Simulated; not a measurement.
Terminations of the (100) surface of silicon (Si plane on top), measured from the surface '2x1 monohydride'. Atoms come from or go to: F: ½ F2(g), Ga: alpha gallium, Ge: germanium, H: ½ H2(g), N: ½ N2(g), O: ½ O2(g), S: ⅛ S8(g), Si: silicon. ΔE is the energy of forming the row's surface from that one (negative: more stable at these reservoirs); the vacuum level's shift is aligned on the shared bottom. No zero-point or thermal terms. These are constructed structures in small cells; real faces may alloy, dewet or reconstruct in larger ones, and not all known structures of the face are among them. Slabs of about 11 Å, Fermi-Dirac smearing of 0.025 eV. Bottom of the slabs: dihydride, held. Relaxed from the named starts with such symmetry as they have, on meshes of like density; energies extrapolated to zero smearing; spin only where a row says so; no spin-orbit coupling, no U. Brackets mark spin-polarised runs, whose order is one that fits the cell. Where a second, spin-polarised start was run, the lower counts. A dash marks a value that is undefined for that row (no clear gap, or no work function of a gapped slab) or was not read reliably on its mesh.

Level of theory: PBE (plane waves to 420 eV, PAW).

```csv
surface,atoms added per 1x1,ΔE per 1x1 (eV),shift of the vacuum level (eV),work function (eV)
"top plane replaced by Ga dimers, 2x1","+1 Ga, -1 H, -1 Si",0.80,-0.80,–
2x1 dimers with OH on every atom (like top atoms buckled by 0.4 Å),+1 O,-2.97,-0.35,–
"top plane replaced by Ge dimers, 2x1","+1 Ge, -1 H, -1 Si",?,0.16,–
2x1 dimers with SH on every atom (like top atoms buckled by 0.7 Å),+1 S,-0.60,0.30,–
p(2x1) buckled dimers,-1 H,0.97,0.37,–
2x1 dimers with F on every atom,"+1 F, -1 H",?,1.65,–
p(2x1) symmetric dimers,-1 H,1.05,0.10,4.55
"top plane replaced by bridging S, 1x1 [spin start, no net moment]","-1 H, +1 S, -1 Si",?,1.23,–
2x1 monohydride,none,0.00,0.00,–
3x1 monohydride and dihydride rows,+0.333 H,-0.04,0.03,–
"relaxed from the ideal bulk-terminated 1x1 [spin start, no net moment]",-1 H,1.79,0.77,5.36
2x1 dimers with NH2 on every atom (dimers level; H atoms of each NH2 differ in height by 0.5 Å),"+1 H, +1 N",-0.90,-1.80,–
```

Q: Complete the blanks.

A: 
- top plane replaced by Ge dimers, 2x1, ΔE per 1x1 (eV): 0.75
- 2x1 dimers with F on every atom, ΔE per 1x1 (eV): -3.58
- top plane replaced by bridging S, 1x1 [spin start, no net moment], ΔE per 1x1 (eV): -0.62
